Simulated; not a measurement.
Checking a run of the unnamed code on CdS (P1, 2 atoms in the cell). The aim is a self-consistent single point with DFT, PBE, plane waves, PAW files.

Input:

Unnamed-code input:
```yaml
# CdS
crystal:
  lattice:
    - [0.00000000, 2.94295500, 2.94295500]
    - [2.94295500, 0.00000000, 2.94295500]
    - [2.94295500, 2.94295500, 0.00000000]
  atoms:
    - { symbol: Cd, position: [0.00571300, -0.00204100, -0.00100000] }
    - { symbol: S, position: [0.24428700, 0.25204100, 0.25100000] }
basis:
  ecutwfc: 420.0
  ecutrho_ratio: 2
kpoints:
  mp_grid: { grid: [7, 7, 7], shift: [0.5, 0.5, 0.5] }
hamiltonian:
  xc: pbe
  pseudopotentials: { paw: { folder: ./paw }, kind: paw }
scf:
  occupations: { method: fixed }
output:
  forces: true
  eigenvalues: true
  stress: true
```

Log, with long lists cut:

```
WARN basis.ecutrho_ratio = 2 (ecutrho = 840 eV) is below the records' recommended cutoff
settings of this run that can trade accuracy for cost: basis.ecutrho_ratio < 4. Do not mix this run's numbers with those of runs without the same settings …
WARN dft: RAYON_NUM_THREADS=1 ignored (pool sized by the plan → 1); use --threads N
Pseudopotentials: kind: paw
Pseudopotential: Cd, paw, valence charge 20
Pseudopotential: S, paw, valence charge 6
Crystal: 2 atoms, lattice volume = 50.978 Å³
Basis set: ecut = 420 eV, 965 PW (Γ), exchange–correlation on 48×48×48 points (8 copies of the dense FFT grid, shifted against one another)
Bands: 17, of which v1, the nominal top of the filled ones, is band 13 counted from 1 (12 counted from 0)
Symmetry: 1 space group operations
Space group: P1 (ITA 1), of the structure as read, at distance tolerance 3.7e-5 Å
k-points: 172 of 343 (time reversal used)
Initial density: superposition of atomic densities (chi_scale 0.1, normalization cell, long waves kept (reshape's long-wave potential 0.00 eV rms))
Initial wavefunctions: pseudopotential atomic-orbital guess
Eigensolver: davidson
Functional: x = pbe(κ = 0.804, μ = 0.2195149727645171), c = pbe(β = 0.06672455060314922)
SCF iter   1: F=—  HF=-9157.967667 eV  |F-HF|=—  |Δ(HF+E_count)|=         —  Δρ=2.82e-2  dr2=3.51e-1  ethr=3.10e-3  ⟨swp⟩=5.3  Hψ=13099  notcnv=0  defer=338
all-band conjugate gradients solve this SCF's bands
preconditioner: auto → none
SCF iter   2: F=—  HF=-9157.890207 eV  |F-HF|=—  |Δ(HF+E_count)|=   7.75e-2  Δρ=1.17e-2  dr2=3.43e-2  ethr=1.35e-3  ⟨swp⟩=2.0  Hψ=6032  notcnv=0  defer=342
   [... lines left out ...]
SCF iter   5: F=—  HF=-9157.892682 eV  |F-HF|=—  |Δ(HF+E_count)|=   1.34e-4  Δρ=2.12e-4  dr2=8.43e-6  ethr=1.49e-6  ⟨swp⟩=2.0  Hψ=4644  notcnv=0  defer=344
SCF iter   6: F=—  HF=-9157.892692 eV  |F-HF|=—  |Δ(HF+E_count)|=   1.01e-5  Δρ=2.49e-5  dr2=2.49e-7  ethr=3.24e-8  ⟨swp⟩=2.0  Hψ=4472  notcnv=0  defer=3
SCF iter   7: F=-9157.892692 eV  HF=-9157.892692 eV  |F-HF|=8.88e-9  |Δ(HF+E_count)|=   1.52e-7  Δρ=4.93e-6  dr2=8.17e-9  ethr=3.85e-10  ⟨swp⟩=7.6  Hψ=14659  notcnv=0
SCF 1 converged in 7 iterations: F = -9157.892692 eV  dr2 = 8.17e-9
Free energy (F): -9157.892692 eV
Internal energy: -9157.892692 eV  (E = F + TS)
E sigma→0 (E₀):  -9157.892692 eV
Fermi energy:    6.505127 eV
--- Forces (eV/Å), atoms counted from 1 ---
  atom   1  Cd     0.07257725    -0.12134276    -0.09108834
  atom   2  S     -0.07257349     0.12133767     0.09108379
--- Stress (GPa, compression-positive) ---
        1.211584       0.373316       0.494604
        0.373316       1.199500      -0.306261
        0.494604      -0.306261       1.207792
  P = ⅓ Tr σ = 1.2063 GPa (12.063 kbar)
  The stress holds the Pulay correction, which leaves out the density cutoff's part. Without it, at fixed plane waves, as pw.x and ABINIT print it …
settings of this run that can trade accuracy for cost: basis.ecutrho_ratio < 4. Do not mix this run's numbers with those of runs without the same settings …
```

### Question
Is anything amiss in this input, and did it matter?

### Answer
The compared values did not move, but the log warns. The input holds a density cutoff or grid that is too coarse, which can do harm: the charge density holds wave vectors up to twice those of the orbitals (four times the energy cutoff), and augmentation charges need more still. The run converged in 7 iterations, and against the sound input the free energy stays essentially unchanged (within 1 meV/atom), the pressure stays at 1.21 GPa, the largest force stays at 0.168 eV/Å and the gap on the mesh stays at 1.502 eV. The full log also holds (shortened here): “WARN basis.ecutrho_ratio = 2 (ecutrho = 840 eV) is below the records' recommended cutoff”. At a fixed set of plane waves, without the program's Pulay estimate, the pressure is 1.18 GPa against 1.18 GPa.

An input that runs soundly differs in these lines (not the only fix; some lines may just follow from the change or write a value another way):
```diff
-  ecutrho_ratio: 2
```

With that input, the run converged in 7 iterations: free energy E − TS (on the zero of these files) -9157.8930 eV; top of the valence band (on the code's own zero) 6.50 eV; gap on the k-point mesh 1.50 eV; pressure 1.21 GPa; largest force (vector length) 0.168 eV/Å (DFT, PBE, plane waves, PAW files).

On the sound input: the starting cell comes from a database of computed structures (which also holds hypothetical and non-ambient phases and stackings), without a prior relaxation at this level. Its atoms were displaced at random from the sites of space group no. 216. The unnamed code's pressure includes its estimate of the finite-basis (Pulay) stress. The shifted mesh does not hold Γ, so a gap read on it misses any band edge there.
